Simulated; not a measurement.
Results of r²SCAN+rVV10 (PAW) for antifluorite K2S.

Numerical settings: plane-wave cutoff 560 eV, 8×8×8 k mesh, Fermi–Dirac smearing 0.01 eV, scalar-relativistic PAW data made under PBE.

Cell (relaxed at this level):

K$_{2}$S is taken in the cubic space group Fm-3m (No. 225), the anti-fluorite structure, Pearson symbol cF12. Conventional cell: a = 7.3581 Å, b = 7.3581 Å, c = 7.3581 Å, α = 90.00°, β = 90.00°, γ = 90.00°. K on 8c is surrounded by 4 S at 3.186 Å (tetrahedral). S on 4a sees 8 K at 3.186 Å (cubic). (Neighbours: up to the widest gap in distance over summed covalent radii, below 1.35, at either atom; cation-cation and far metal-metal contacts left out.)
(The calculation used a cell of 3 atoms; values per cell refer to that cell.)

### Question
Estimate the bulk modulus B0, band gap, smallest direct gap on the k points sampled and pressure derivative B′ of the bulk modulus that the calculation returns.

### Answer

* **bulk modulus B0**: 21.3 GPa
* **band gap**: 2.69 eV (indirect)
* **smallest direct gap on the k points sampled**: 2.91 eV
* **pressure derivative B′ of the bulk modulus**: 4.4

Static lattice: no zero-point or thermal effects.

The result took very roughly 110 core-seconds.
